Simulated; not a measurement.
Reference: InP (P6_3mc), r2SCAN with spin-orbit coupling, rigid bands (plane waves, PAW); axes and stresses refer to this cell.

```
InP
1.0
    4.14872     0.00000     0.00000
   -2.07436     3.59290     0.00000
    0.00000     0.00000     6.80998
In P
2 2
Direct
  0.33333   0.66667   0.00024
  0.66667   0.33333   0.50024
  0.33333   0.66667   0.37476
  0.66667   0.33333   0.87476
```

band gap: 1.17 eV
Seebeck coefficient, n-type 1e19 cm⁻³: -62 μV/K
Seebeck coefficient, p-type 1e19 cm⁻³: 298 μV/K

Problem. Change: biaxial stress in the c plane of -2 GPa (compression positive). What happens to band gap, Seebeck coefficient, n-type 1e19 cm⁻³, Seebeck coefficient, p-type 1e19 cm⁻³?

Solution. band gap falls to 1.08 eV; Seebeck coefficient, n-type 1e19 cm⁻³ goes up in size to -71 μV/K; Seebeck coefficient, p-type 1e19 cm⁻³ moves little, to 298 μV/K.

Seebeck coefficients are averages over the crystal's directions, for the stated density at 300 K, with one relaxation time for all states and whether or not that doping can be reached. Stresses and pressures are the targets of the relaxation.  The structure type is held under load, also where the real crystal would transform.

InP (P6_3mc) is not the form stable at room temperature and pressure; it is a metastable, high-pressure, high- or low-temperature or hypothetical form.
